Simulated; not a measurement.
For BaScO₂F (P4/mmm, No. 123, 5 atoms in the cell; start mp-1227813), LDA (PAW) gives:

| Property | Value |
|---|---|
| lattice parameter a | 4.098 Å |
| lattice parameter c | 4.078 Å |
| bulk modulus | 141 GPa |
| cohesive energy | 7.04 eV/atom |
| band gap | 3.13 eV |

Question: What does r²SCAN (plane waves, PAW) give for the same quantities?

Answer: 
- lattice constant a: 4.164 Å (grows by 1.6 %)
- lattice parameter c: 4.161 Å (rises by 2.0 %)
- bulk modulus: 128 GPa (decreases by 9.2 %)
- cohesive energy: 6.24 eV/atom (decreases by 0.80 eV/atom)
- band gap: 3.62 eV (grows by 0.49 eV)

Changes are worked out from the printed values.

Unless a cell is named, each level is at its own relaxed cell (LDA 13.70, r²SCAN 14.43 Å³/atom).

Levels without +SOC have no spin–orbit coupling; where heavier elements are present it shifts gaps, mostly down, and can invert bands. Density-functional gaps are differences of (generalised) Kohn–Sham levels.

Caveats: the bulk modulus is −V dP/dV from two relaxed cells at ±2 % in volume (LDA, r²SCAN); the relaxation could not lower the start's symmetry, so the cell can be a saddle point above a distorted one (LDA, r²SCAN). The program's density-functional and Hartree–Fock values are scalar-relativistic unless marked +SOC, with PAW data made under PBE.

A start named mp-… is a Materials Project structure, which need not be a measured phase.
